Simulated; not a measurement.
NiAs-type NiAs, treated with r²SCAN (PAW).

Settings: plane-wave cutoff 560 eV, 18×18×12 k mesh (along the axes of the cell as run), Fermi–Dirac smearing 0.05 eV, no spin polarisation, scalar-relativistic PAW data made under PBE.

The volume scan:

```
V (Å³/atom)  E − E_lowest (meV/atom)  P (GPa)
-----------  -----------------------  -------
13.525                         11.24     6.66
13.807                          2.70     3.13
14.088                          0.00     0.00
14.370                          2.51    -2.80
14.652                          9.66    -5.28
```

Estimate the bulk modulus from the pressures at 13.807 and 14.370 Å³/atom, and compare it with a fit to all energies.

B = −V dP/dV. Between V = 13.807 and 14.370 Å³/atom, dP/dV = (-2.80 − (3.13))/(14.370 − 13.807) = -10.5 GPa per Å³/atom; at the midpoint 14.088 Å³/atom this gives B ≈ 148 GPa. The third-order Birch–Murnaghan fit gives V0 = 14.088 Å³/atom, B0 = 148 GPa, B′ = 4.8, which lies within 1 % of that estimate.

Shape and atoms are relaxed at each volume.

Note: the bulk modulus comes from volumes at which shape and atoms were relaxed.

The computed numbers hold no vibrational or temperature effects.

Cost on a shared machine: around 24 core-minutes (rough).
